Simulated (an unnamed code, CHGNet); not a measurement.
For CaCd₂P₂ (P-3m1, No. 164; start mp-9570), the machine-learned potential CHGNet 0.3.0 (trained on PBE and PBE+U data) gives:

| Property | Result |
|---|---|
| lattice constant a | 4.355 Å |
| c axis length | 6.947 Å |

Question: What does PBEsol (PAW; the unnamed code) give for the same quantities?

Answer: 
- lattice constant a: 4.246 Å (shrinks by 2.5 %)
- lattice parameter c: 6.930 Å (drops by 0.2 %)

Changes are worked out from the printed values.

Unless a cell is named, each level is at its own relaxed cell (CHGNet 0.3.0 22.82, PBEsol 21.64 Å³/atom).

Caveats: the relaxation could not lower the start's symmetry, so the cell can be a saddle point above a distorted one (CHGNet 0.3.0, PBEsol). The unnamed code's density-functional and Hartree–Fock values are scalar-relativistic unless marked +SOC, with PAW data made under PBE.

A start named mp-… is a Materials Project structure, which can be a computed phase never made.
